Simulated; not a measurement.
Take Mo in the bcc (W type) structure (space group Im-3m, No. 229; a = 3.161 Å; relaxed with 0.1 eV smearing) as the base. Axes: x, y, z lie along the cube axes.

(Cell as relaxed with PBE.)

Levels (PAW, earlier PAW set): PBE (420 eV, scalar-relativistic without spin-orbit coupling); r2SCAN (500 eV, without spin-orbit coupling).

Each level relaxes its own structure.

| base | PBE | r2SCAN |
|---|---|---|
| volume per atom | 15.79 Å³ | 15.65 Å³ |
| lattice parameter a | 3.161 Å | 3.151 Å |
| band gap | zero | zero |

Now apply this change: tensor shear ε_yz = −3.10 % (engineering shear γ = -0.0620); the atoms relax in the strained cell.

```csv
quantity,PBE,r2SCAN
energy relative to the base (free energy F),+19 meV/atom,+20 meV/atom
"stress (xx, yy, zz, yz, xz, xy; compression positive)","(0.9, 0.6, 0.6, 6.2, 0.0, 0.0) GPa","(1.0, 0.6, 0.6, 6.5, 0.0, 0.0) GPa"
shortest interatomic distance,2.681 Å,2.673 Å
band gap,zero,zero
```

PBE's energy relative to the base lies 0.8 meV/atom below r2SCAN's; PBE's shortest interatomic distance lies 0.008 Å above r2SCAN's (0.3 %); the two agree on the band gap. Neither level is exact; r2SCAN is the comparison here, not a measurement.

No phonon test of stability was made. All final runs are without spin polarisation.
